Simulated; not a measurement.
```
CELL_PARAMETERS angstrom
      3.50126    -0.02575     0.04018
     -1.77293     2.97546    -0.04165
      0.15597    -0.09664    13.33701
ATOMIC_POSITIONS crystal
  Mo 0.33497 0.66492 0.75006
  Mo 0.66503 0.33508 0.24994
  Te 0.33794 0.65710 0.11451
  Te 0.67451 0.32835 0.61467
  Te 0.66206 0.34290 0.88549
  Te 0.32549 0.67165 0.38533
```

No spin polarisation.

All numbers come from plane-wave PAW DFT at the PBEsol-D3(BJ) level (unnamed code 420 eV), scalar-relativistic without spin-orbit coupling. Γ-centred 11×11×3 mesh, Fermi–Dirac width 0.05 eV.

Question: What is the computed gap character?

Answer: Indirect; among the points of the 11×11×3 mesh, the band edges lie at k = (0, 0.091, 0) in the run's primitive reciprocal basis → k = (0.182, 0.182, 0) in the run's primitive reciprocal basis.

Question: Estimate the stress (xx, yy, zz, yz, xz, xy; compression positive).

Answer: (-2.59, 0.01, -0.27, 0.61, -1.02, 0.91) GPa.

With Te present, leaving out spin-orbit coupling can change the band edges. The cells carry an imposed strain or load. Stability against distortions was not tested. The cell was made from MoTe₂ in the 2H-MoS2 type structure (space group P6_3/mmc, No. 194; layered, stacked along the Cartesian z axis) by this change: strain tensor (xx, yy, zz, yz, xz, xy) = (+1.96, −0.38, +0.05, −0.73, +1.17, −0.75) %.
